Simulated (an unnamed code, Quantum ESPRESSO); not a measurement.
An unnamed-code input for a self-consistent single point of Ca₃Mg (I4/mmm, 4 atoms in the cell) (DFT, PBEsol, plane waves, PAW files made with PBE):

Unnamed-code input:
```yaml
# Ca3Mg
crystal:
  lattice:
    - [-2.699497, 2.699497, 5.411824]
    - [2.699497, -2.699497, 5.411824]
    - [2.699497, 2.699497, -5.411824]
  atoms:
    - { symbol: Ca, position: [0.500000, 0.500000, 0.000000] }
    - { symbol: Ca, position: [0.250000, 0.750000, 0.500000] }
    - { symbol: Ca, position: [0.750000, 0.250000, 0.500000] }
    - { symbol: Mg, position: [0.000000, 0.000000, 0.000000] }
basis:
  ecutwfc: 420.0
kpoints:
  mp_grid:
    grid: [7, 7, 7]
hamiltonian:
  xc: pbesol
  pseudopotentials:
    paw: { folder: ./paw }
    kind: paw
scf:
  occupations:
    method: fermi_dirac
    width: 0.05
output:
  forces: true
  eigenvalues: true
  stress: true
```

Translate this input to Quantum ESPRESSO.

One input that does it (others would too):

```fortran
&CONTROL
   calculation = 'scf'
   prefix = 'run'
   outdir = './tmp'
   pseudo_dir = './'
   tprnfor = .true.
   tstress = .true.
/
&SYSTEM
   ibrav = 0
   nat = 4
   ntyp = 2
   ecutwfc = 40
   ecutrho = 200
   occupations = 'smearing'
   smearing = 'fermi-dirac'
   degauss = 0.0036749
/
&ELECTRONS
   conv_thr = 1.0d-8
/
ATOMIC_SPECIES
Ca    40.0780  ca_pbesol_v1.uspp.F.UPF
Mg    24.3050  mg_pbesol_v1.4.uspp.F.UPF
ATOMIC_POSITIONS {crystal}
Ca    0.50000000    0.50000000    0.00000000
Ca    0.25000000    0.75000000    0.50000000
Ca    0.75000000    0.25000000    0.50000000
Mg    0.00000000    0.00000000    0.00000000
K_POINTS {automatic}
7 7 7  0 0 0
CELL_PARAMETERS {bohr}
  -5.10131000     5.10131000    10.22686520
   5.10131000    -5.10131000    10.22686520
   5.10131000     5.10131000   -10.22686520
```

Basis settings and potentials, where a program has them, do not carry over. This input uses DFT, PBEsol, plane waves, GBRV 1.5 ultrasoft (PBESOL) pseudopotentials. Both were run: pressure -1.90 GPa in the unnamed code and -1.90 in Quantum ESPRESSO. The unnamed code's pressure is the one without its finite-basis correction.

On Quantum ESPRESSO: the starting cell comes from a database of computed structures (which also holds hypothetical and non-ambient phases and stackings), without a prior relaxation at this level. Its lattice was rescaled by a random factor within 2.5 % of one.

On the unnamed code: the starting cell comes from a database of computed structures (which also holds hypothetical and non-ambient phases and stackings), without a prior relaxation at this level. Its lattice was rescaled by a random factor within 2.5 % of one.
